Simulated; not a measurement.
The parent structure is NaNbO3 in the cubic perovskite structure (space group Pm-3m, No. 221; a model cell).

```
NaNbO3
1.0
    3.94834     0.00000     0.00000
    0.00000     3.94834     0.00000
    0.00000     0.00000     3.94834
Na Nb O
1 1 3
Direct
  0.00000   0.00000   0.00000
  0.50000   0.50000   0.50000
  0.00000   0.50000   0.50000
  0.50000   0.50000   0.00000
  0.50000   0.00000   0.50000
```

Calculations: r2SCAN (PAW; 500 eV plane waves; no spin-orbit coupling).

Carriers are added at fixed cell with a uniform background; the Fermi–Dirac width is that of 300 K.

One change was made to it. Results:

| quantity | base | after |
|---|---|---|
| gap between the host's bands | 2.09 eV | 2.25 eV |
| Fermi level relative to the doped band's edge (positive inside the band; to 0.05 eV) | – | +0.15 eV |
| gap character | indirect, R → Γ | indirect, R → Γ |

Which change produced these results?
(A) holes 7.0×10^21 cm⁻³
(B) electrons 1.0×10^22 cm⁻³
(C) holes 1.0×10^22 cm⁻³
(D) electrons 7.0×10^21 cm⁻³
(E) holes 5.0×10^21 cm⁻³

E, holes 5.0×10^21 cm⁻³. For comparison, the gap between the host's bands in the other runs: holes 1.0×10^22 cm⁻³ gives 2.41 eV; electrons 1.0×10^22 cm⁻³ gives 2.68 eV; electrons 7.0×10^21 cm⁻³ gives 2.51 eV; holes 7.0×10^21 cm⁻³ gives 2.31 eV.

Charged cell with a jellium background: band edges are those of the host's band count, energies are not comparable with the neutral cell, and many-body gap narrowing is missing. No phonon test of stability was made. Many cubic perovskites are stable only at high temperature; tilts and polar distortions were not tested.
